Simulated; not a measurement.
**Cubic perovskite KMgF3, static dielectric constant**

Reference value: 5.39 (measured, room temperature, not corrected to a static lattice, sources range from 5.39 to 6.97; as tabulated in Dubrovin et al. (2021), arXiv:2110.13026).

### Question
What do LDA, PBE, PBEsol, r²SCAN give, and how far is each from the reference?

### Answer

```csv
level (code),value,cell (Å³/atom),difference (%)
LDA,6.63,11.94,+23
PBE,7.25,13.33,+35
PBEsol,7.06,12.72,+31
r²SCAN,6.14,12.61,+13.9
```

With a margin of 29 % (twice that across the reference) picked here for doubts on the reference and the settings, and for temperature and zero-point motion, these levels can't be ranked.

The measured value isn't corrected to a static lattice, so vibrations enter the comparison.  The cell was held cubic. Its phonons are all real at Γ, X, M and R under LDA, PBE and PBEsol, and at Γ, the only point computed, under r²SCAN, so no distortion to a lower cell shows up at these points. Each level is taken at its own relaxed cell. Cutoffs differ between the levels. The program's density-functional and Hartree–Fock values are scalar-relativistic unless marked +SOC, with PAW data made under PBE.

Differences are worked out from the printed values.

The program is an electronic-structure code.
